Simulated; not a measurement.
AlP, alloy series

The parent structure is AlP in the zinc blende structure (space group F-43m, No. 216; a = 5.479 Å).

The other end (x = 1) is BP in the zinc blende structure (space group F-43m, No. 216): 11.67 Å³/atom, gap 1.41 eV.

B replaces a fraction x of Al; each row is one arrangement (x, atoms in the cell, starting space group or random), fully relaxed.

The values are results of DFT with r2SCAN, PAW potentials and a 500 eV plane-wave cutoff, scalar-relativistic without spin-orbit coupling, not measurements.

Notes on the quantities. deviation of the volume from the linear: Vegard-type) interpolation.

```json
[
 {"change": "base", "deviation of the volume from the linear": "–", "band gap": "1.93 eV", "mixing energy": "–"},
 {"change": "x(B) = 0.25, 8 atoms, Amm2", "deviation of the volume from the linear": "-0.3 %", "band gap": "1.27 eV", "mixing energy": "+0.203 eV/atom"},
 {"change": "x(B) = 0.333, 6 atoms, P3m1", "deviation of the volume from the linear": "+0.2 %", "band gap": "1.36 eV", "mixing energy": "+0.260 eV/atom"},
 {"change": "x(B) = 0.5, 4 atoms, R3m", "deviation of the volume from the linear": "-0.4 %", "band gap": "0.90 eV", "mixing energy": "+0.317 eV/atom"},
 {"change": "x(B) = 0.5, 8 atoms, I-42d", "deviation of the volume from the linear": "-2.6 %", "band gap": "1.13 eV", "mixing energy": "+176 meV/atom"},
 {"change": "x(B) = 0.5, 8 atoms, Pmn2_1", "deviation of the volume from the linear": "?", "band gap": "?", "mixing energy": "?"},
 {"change": "x(B) = 0.667, 6 atoms, I-4m2", "deviation of the volume from the linear": "-1.8 %", "band gap": "0.87 eV", "mixing energy": "+0.227 eV/atom"},
 {"change": "x(B) = 0.75, 8 atoms, P-43m", "deviation of the volume from the linear": "-0.3 %", "band gap": "1.19 eV", "mixing energy": "+0.272 eV/atom"}
]
```

Problem. Complete the table.

Solution. 
- x(B) = 0.5, 8 atoms, Pmn2_1, deviation of the volume from the linear: -2.3 %
- x(B) = 0.5, 8 atoms, Pmn2_1, band gap: 0.79 eV
- x(B) = 0.5, 8 atoms, Pmn2_1, mixing energy: +0.202 eV/atom

These are small ordered cells, not random alloys; other orderings at the same x differ. No phonon test of stability was made.
